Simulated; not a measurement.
A set of cells, compared by their band gap.

Cell A: Si (diamond, Fd-3m), 2 atoms in the cell, k-point mesh 10×10×10 on the run's own vectors.
```
Si
1.0
    0.00000     2.73499     2.73499
    2.73499     0.00000     2.73499
    2.73499     2.73499     0.00000
Si
2
Direct
  0.75000   0.75000   0.75000
  0.50000   0.50000   0.50000
```

Cell B: SrTiO3 (cubic perovskite, Pm-3m), 5 atoms in the cell; spin state with PBE: run without spin, k-point mesh 10×10×10 on the run's own vectors.
Space group Pm-3m (No. 221); a = b = c = 3.936 Å, α = β = γ = 90.00°

```
atom  site  symmetry       x       y       z
----  ----  --------  ------  ------  ------
Sr      1a      m-3m  0.0000  0.0000  0.0000
Ti      1b      m-3m  0.5000  0.5000  0.5000
O       3c    4/mm.m  0.0000  0.5000  0.5000
```

Cell C: BaTiO3 (P4mm), 5 atoms in the cell; spin state with PBE: run without spin, k-point mesh 8×8×8 on the run's own vectors.
Space group P4mm (No. 99); a = b = 3.9856 Å, c = 4.2005 Å, α = β = γ = 90.00°

| atom | site | symmetry | x | y | z |
|---|---|---|---|---|---|
| Ba | 1b | 4mm | 0.5000 | 0.5000 | 0.5912 |
| Ti | 1a | 4mm | 0.0000 | 0.0000 | 0.1085 |
| O | 2c | 2mm. | 0.0000 | 0.5000 | 0.0602 |
| O | 1a | 4mm | 0.0000 | 0.0000 | 0.5398 |

Plane-wave PAW calculations with the program, its default PAW set, cutoff 420 eV, 500 eV for r2SCAN. The structures are at rest with PBE; other levels are single points on them. Neutral cells; Fermi-Dirac smearing of at most 0.05 eV in the solids, energies taken to zero width. The lattices are those relaxed with PBE, so at other levels the solids can be strained, which adds to the spread. Cells are local rest points, mostly with their start's symmetry. The runs are scalar-relativistic, without spin-orbit coupling. A dispersion term ran beside these levels; it doesn't touch the electrons. Gaps are highest filled to lowest empty Kohn-Sham level on the run's k-point mesh, states of defects and surfaces included; edges off the mesh make the true gap smaller, and under 0.08 eV counts as none.

Q: What does PBE give for the band gap of each cell (eV)?

A: 
```json
[
 {"system": "A", "PBE": "0.62 (indirect)"},
 {"system": "B", "PBE": "1.84 (indirect)"},
 {"system": "C", "PBE": "1.84 (indirect)"}
]
```

With PBE the value is lowest for A and highest for B and C.

Q: How do the other levels compare?

A: 
| cell | r2SCAN |
|---|---|
| A | 0.80 (indirect) |
| B | 2.21 (indirect) |
| C | 2.20 (indirect) |

With r2SCAN the value is lowest for A and highest for B.
